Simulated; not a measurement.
Consider PbO (space group P4/nmm, No. 129; a = 4.0343 Å, c = 4.9948 Å; layered, stacked along the Cartesian z axis). Axes: x, y, z lie along a, b, c of the conventional cell.

All numbers come from PBE-D3(BJ) (PAW, no spin-orbit coupling).

Now apply this change: uniaxial strain ε_xx = +3.56 %, all other strain components held at zero, atoms relaxed at fixed cell.

Task: Predict the stress tensor and what it implies for the stiffness.

Result: Stress of the strained cell less that of the base (GPa, compression positive):
```
  -2.10    0.00    0.00
   0.00   -2.01    0.00
   0.00    0.00   -0.47
```

Then −Δσ_ii/ε with ε = 0.0356 gives secant stiffness values (nonlinear terms included at this strain): C11 ≈ 59 GPa, C12 ≈ 56 GPa and C13 ≈ 13 GPa.

As a check, the harmonic strain energy −½ V₀ Δσ:ε is 4.7 meV/atom; the computed energy rise is 4.9 meV/atom.

No phonon test of stability was made. The D3 term's C6 switches between coordination references near this geometry, which can add small steps to energies.
